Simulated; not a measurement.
This input is the reference run, TiPt3 (space group P6_3/mmc, No. 194; a cell from a computed database, its experimental status unchecked), computed with PBEsol, PAW, 420 eV (scalar-relativistic without spin-orbit coupling):

Input:
```yaml
crystal:
  lattice:
    - [5.5196438536, 0, 0]
    - [-2.7598219268, 4.7801517971, 0]
    - [0, 0, 8.9905884125]
  atoms:
    - { symbol: Ti, position: [0, 0, 0] }
    - { symbol: Ti, position: [0, 0, 0.5] }
    - { symbol: Ti, position: [0.6666666667, 0.3333333333, 0.75] }
    - { symbol: Ti, position: [0.3333333333, 0.6666666667, 0.25] }
    - { symbol: Pt, position: [0.5, 0, 0] }
    - { symbol: Pt, position: [0.5, 0.5, 0.5] }
    - { symbol: Pt, position: [0, 0.5, 0] }
    - { symbol: Pt, position: [0.5, 0, 0.5] }
    - { symbol: Pt, position: [0.5, 0.5, 0] }
    - { symbol: Pt, position: [0, 0.5, 0.5] }
    - { symbol: Pt, position: [0.6661431204, 0.8330715602, 0.75] }
    - { symbol: Pt, position: [0.3338568796, 0.1669284398, 0.25] }
    - { symbol: Pt, position: [0.8330715602, 0.6661431204, 0.25] }
    - { symbol: Pt, position: [0.1669284398, 0.3338568796, 0.75] }
    - { symbol: Pt, position: [0.1669284398, 0.8330715602, 0.75] }
    - { symbol: Pt, position: [0.8330715602, 0.1669284398, 0.25] }
basis: { ecutwfc: 420, ecutrho_ratio: 4, xc_grid: 2, fft_grid_basis: typed }
kpoints: { mp_grid: { grid: [8, 8, 4] } }
hamiltonian:
  xc: pbesol
  dispersion: none
  pseudopotentials: { kind: paw }
scf: { occupations: { method: fermi_dirac, width: 0.05 }, convergence: { dr2_threshold: 0.0000000016 } }
output: { forces: true, stress: true }
```

Question: Write the input for this change: every lattice vector is shortened by 0.21 %, atoms relaxed at fixed cell.

Answer: 
Input:
```yaml
crystal:
  lattice:
    - [5.5080526015, 0, 0]
    - [-2.7540263008, 4.7701134783, 0]
    - [0, 0, 8.9717081768]
  atoms:
    - { symbol: Ti, position: [0, 0, 0] }
    - { symbol: Ti, position: [0, 0, 0.5] }
    - { symbol: Ti, position: [0.6666666667, 0.3333333333, 0.75] }
    - { symbol: Ti, position: [0.3333333333, 0.6666666667, 0.25] }
    - { symbol: Pt, position: [0.5, 0, 0] }
    - { symbol: Pt, position: [0.5, 0.5, 0.5] }
    - { symbol: Pt, position: [0, 0.5, 0] }
    - { symbol: Pt, position: [0.5, 0, 0.5] }
    - { symbol: Pt, position: [0.5, 0.5, 0] }
    - { symbol: Pt, position: [0, 0.5, 0.5] }
    - { symbol: Pt, position: [0.6661431204, 0.8330715602, 0.75] }
    - { symbol: Pt, position: [0.3338568796, 0.1669284398, 0.25] }
    - { symbol: Pt, position: [0.8330715602, 0.6661431204, 0.25] }
    - { symbol: Pt, position: [0.1669284398, 0.3338568796, 0.75] }
    - { symbol: Pt, position: [0.1669284398, 0.8330715602, 0.75] }
    - { symbol: Pt, position: [0.8330715602, 0.1669284398, 0.25] }
basis: { ecutwfc: 420, ecutrho_ratio: 4, xc_grid: 2, fft_grid_basis: typed }
kpoints: { mp_grid: { grid: [8, 8, 4] } }
hamiltonian:
  xc: pbesol
  dispersion: none
  pseudopotentials: { kind: paw }
scf: { occupations: { method: fermi_dirac, width: 0.05 }, convergence: { dr2_threshold: 0.0000000016 } }
relax: { f_tol: 0.005, max_steps: 50 }
output: { forces: true, stress: true }
checkpoint: { write: state.ck, write_every: 1000 }
```
This is the input that was run.

The cells carry an imposed strain or load. Stability against distortions was not tested. All final runs are without spin polarisation.
